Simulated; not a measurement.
Consider this model of amorphous Ga$_{24}$O$_{39}$In$_{2}$.

```xyz
65
Lattice="8.7530 -0.1672 0.0573 -0.1672 9.9574 -0.1162 0.0573 -0.1162 9.5412" Properties=species:S:1:pos:R:3 pbc="T T T"
Ga     1.8683     8.5156     2.2463
Ga     0.7613     1.7140     2.0940
Ga     6.5431     7.4957     5.9261
Ga     8.6078     2.5661     8.6814
Ga     4.4056     6.6174     1.2402
Ga     8.1198     4.5464     6.2086
Ga     7.3848     6.9726     2.5830
Ga     3.6868     0.2356     5.2162
Ga     4.3514     8.1848     7.7077
Ga     3.1648     5.4502     7.9414
Ga     6.0794     2.1622     6.7463
Ga     3.0234     0.5590     0.2865
Ga     6.2155     1.3035     0.5927
Ga     3.7634     7.2903     4.4917
Ga     3.0623     3.7422     0.8542
Ga     5.5639     4.9545     4.4373
Ga     0.5717     5.9143     9.0544
Ga     0.4509     1.6587     5.5065
Ga     4.5064     2.0976     2.8592
Ga     1.2918     8.3743     7.6247
Ga     6.9350     0.2497     4.2738
Ga     2.8341     2.2501     7.2475
Ga     7.1265     8.2859     9.3286
Ga     0.7677     7.4612     4.8770
O      7.0603     5.2674     3.3756
O      6.6920     2.2454     8.5801
O      1.7303     6.5517     7.5142
O      5.1284     0.7993     4.0722
O      2.8047     8.8642     3.8128
O      0.0666     7.8217     8.9166
O      7.3668     1.0127     5.9495
O      4.0670     8.5743     5.9173
O      7.5384     0.1002     0.5927
O      8.0843     6.3832     5.8508
O      8.4833     4.3596     8.0464
O      4.4866     6.5611     8.5816
O      5.1198     6.2825     5.6866
O     -0.0034     2.9365     0.9233
O      2.8721     7.6376     1.0410
O      2.8693     9.2668     8.2527
O      4.5514     0.7547     1.2697
O      2.5265     2.7340     2.3953
O      8.6282     0.9752     3.6919
O      2.1756     6.2242     4.6856
O      2.3693     1.6261     5.2928
O      0.4805     3.6046     5.1314
O      0.8114     8.9641     5.9689
O      6.2241     2.4413     2.1072
O      8.1973     5.7608     1.0925
O      6.7295     8.3494     4.2500
O      6.4309     3.8158     5.9299
O      6.2511     8.4062     7.6150
O      6.1629     7.5272     1.2107
O      0.9312     1.8166     7.4378
O      3.0329     2.1938     9.1536
O      2.1598     4.8765     9.4677
O      4.3555     3.6060     4.0263
O      4.4476     1.3138     6.8130
O      3.1813     4.0315     6.7704
O      4.5629     6.3464     3.1320
O      1.6199     0.1808     1.4427
O      4.7087     4.6820     0.9529
O      0.3179     7.7968     3.0549
In     2.4556     4.1013     4.7014
In     6.8824     4.2584     1.4695
```

Calculation: PBE, scalar-relativistic without spin-orbit coupling (plane waves to 420 eV, PAW).

The cell was made by melting and quenching with the CHGNet potential and then relaxed with DFT. O atoms were pushed apart under 1.9 Å during the dynamics, to hinder bonds among them. The hot cell started wider than the set density and was brought back towards it in steps. It is the lowest in DFT energy of 2 quenches. It is a model cell: composition and starting density were chosen by hand, and all elements were melted together. No dispersion term was used. Its density started from a set value of 5.14 and ended at 5.05 g/cm³. The quench (nominally 280 K/ps over its main leg) was far faster than any real one, so the model tends to hold more defects than a real film. A cell of this size samples the disorder only roughly. Volume and shape were free in the relaxation.

Cut-offs for bonds: Ga-Ga 2.68 Å, Ga-O 2.38 Å, Ga-In 2.90 Å, O-O 1.58 Å, O-In 2.50 Å, In-In 3.12 Å. Two cations that share two anions don't count as bonded, nor two that share one unless they lie closer than Ga-Ga 2.61 Å, Ga-In 2.82 Å, In-In 3.04 Å.

**Question.** Give the coordination numbers, mean bond lengths and angles.

**Answer.** 
```yaml
Mean coordination of Ga by anions: 4.38 (15 with 4, 9 with 5)
Mean coordination of O: 2.92 (3 with 2, 36 with 3)
Mean coordination of In by anions: 4.50 (1 with 4, 1 with 5)
Mean Ga-O bond: 1.919 Å (spread 0.083 Å, 105 counted)
Mean O-In bond: 2.160 Å (spread 0.123 Å, 9 counted)
Bond angle at Ga: mean 108.0°, spread 20.4°
Bond angle at O: mean 116.4°, spread 13.6°
Bond angle at In: mean 105.9°, spread 24.4°
```

**Question.** Which atoms depart from the most common coordination of their element?

**Answer.** Ga5 has 5 (O39 1.85 Å, O60 1.92 Å, O53 1.98 Å, O62 1.98 Å, O36 2.20 Å); Ga7 has 5 (O63 1.89 Å, O25 1.91 Å, O53 1.92 Å, O49 2.09 Å, O50 2.26 Å); Ga8 has 5 (O32 1.89 Å, O45 1.92 Å, O28 1.92 Å, O29 1.98 Å, O58 2.07 Å); Ga14 has 5 (O60 1.84 Å, O44 1.92 Å, O32 1.94 Å, O29 1.96 Å, O37 2.07 Å); Ga16 has 5 (O57 1.86 Å, O25 1.86 Å, O37 1.88 Å, O51 2.07 Å, O60 2.15 Å); Ga17 has 5 (O49 1.86 Å, O35 1.94 Å, O56 1.94 Å, O30 1.98 Å, O27 2.03 Å); Ga18 has 5 (O45 1.93 Å, O31 1.94 Å, O46 1.98 Å, O54 2.00 Å, O43 2.03 Å); Ga19 has 5 (O28 1.88 Å, O48 1.91 Å, O57 1.91 Å, O41 2.08 Å, O42 2.13 Å); Ga22 has 5 (O59 1.88 Å, O58 1.92 Å, O55 1.92 Å, O54 1.96 Å, O45 2.10 Å); O33 has 2 (Ga13 1.79 Å, Ga23 1.82 Å); O39 has 2 (Ga1 1.80 Å, Ga5 1.85 Å); O47 has 2 (Ga20 1.82 Å, Ga24 1.86 Å); In has no most common coordination, as its two atoms differ: In64 has 4 and In65 has 5 (O49 2.03 Å, O48 2.04 Å, O25 2.16 Å, O62 2.27 Å, O38 2.44 Å).

**Question.** List the pairs of like atoms that count as bonded by the rules above.

**Answer.** There are none by these rules.
